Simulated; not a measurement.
GaAs under load (space group R3m), the program with r2SCAN with spin-orbit coupling, rigid bands. Condition of this run: uniaxial stress along [111] of 2 GPa (compression positive) (the target of the relaxation). Band gap 0.87 eV, N_c = 3.44e17 cm⁻³ and N_v = 4.74e18 cm⁻³ at 300 K, direction-averaged conductivity masses of 0.0613 mₑ (electrons) and 0.282 mₑ (holes). Take k_BT = 0.02585 eV.

**Question.** What thermal injection velocity √(2k_BT/πm) limits a ballistic channel?

**Answer.** 2.17e7 cm/s for electrons and 1.01e7 cm/s for holes, a ratio of √(m_h/m_e) = 2.14, for dilute carriers and direction-averaged masses. Under this load holes are lighter, and so faster, along [111] than across it.

**Question.** Find the intrinsic carrier density and the intrinsic Fermi level.

**Answer.** n_i = √(N_c N_v) exp(−E_g/2k_BT) = 1.28e18 × exp(−16.83) = 6.3e10 cm⁻³. The level lies (k_BT/2) ln(N_v/N_c) = 34 meV from mid-gap (positive towards the conduction band). Each 0.1 eV added to the gap lowers n_i by a factor of 6.9.

Rigid bands with the computed gap, which r2SCAN puts well below the measured one in GaAs, so the real intrinsic density is orders of magnitude lower; masses take one relaxation time for all states.
